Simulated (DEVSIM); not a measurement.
Structure: Au/ZrO2/p-Si capacitor, at 400 K.

```csv
layer (left to right),material,thickness (nm),Na (cm⁻³)
1,ZrO2,14.0,-
2,Si,2300,6.4e16
```

Metal gate on the left, work function 5.1 eV. Fixed charge at the semiconductor interface 7.7e11 cm⁻² (in units of +e); no interface traps.

The device is made up for the run: typed textbook-type constants, with dimensions and the other settings drawn at random. Values at 300 K; Nc and Nv go as T^1.5, mobilities as T to minus their exponent, the gap by Varshni's rule with the affinity fixed.

```tsv
parameter	ZrO2	Si
gap (eV)	5.7	1.124
affinity (eV)	2.6	4.05
permittivity	25	11.7
Nc (cm⁻³)	-	2.86e19
Nv (cm⁻³)	-	3.1e19
Varshni α (eV/K)	-	0.000473
Varshni β (K)	-	636
```

DEVSIM, 1D Poisson equation in equilibrium, Boltzmann statistics, complete ionisation; no quantum confinement or tunnelling. Metal contacts follow the ideal Schottky-Mott rule: no Fermi-level pinning, no interface dipoles.

The substrate doping was swept, all else fixed.

```json
[
 {"substrate doping (cm^-3)": "3.2e15", "flat-band voltage (V)": "0.21", "threshold voltage (band bending 2φF) (V)": "0.66", "minimum of the low-frequency capacitance (μF/cm²)": "0.0323"},
 {"substrate doping (cm^-3)": "6.4e15", "flat-band voltage (V)": "0.18", "threshold voltage (band bending 2φF) (V)": "0.69", "minimum of the low-frequency capacitance (μF/cm²)": "0.0402"},
 {"substrate doping (cm^-3)": "1.3e16", "flat-band voltage (V)": "0.16", "threshold voltage (band bending 2φF) (V)": "0.72", "minimum of the low-frequency capacitance (μF/cm²)": "0.0530"},
 {"substrate doping (cm^-3)": "3.2e16", "flat-band voltage (V)": "0.13", "threshold voltage (band bending 2φF) (V)": "…", "minimum of the low-frequency capacitance (μF/cm²)": "…"},
 {"substrate doping (cm^-3)": "6.4e16", "flat-band voltage (V)": "0.10", "threshold voltage (band bending 2φF) (V)": "0.82", "minimum of the low-frequency capacitance (μF/cm²)": "0.100"},
 {"substrate doping (cm^-3)": "1.3e17", "flat-band voltage (V)": "0.08", "threshold voltage (band bending 2φF) (V)": "0.88", "minimum of the low-frequency capacitance (μF/cm²)": "0.136"}
]
```

Q: Some entries are withheld; supply them.

A: 
- 3.2e16, threshold voltage (band bending 2φF) (V): 0.77
- 3.2e16, minimum of the low-frequency capacitance (μF/cm²): 0.0783
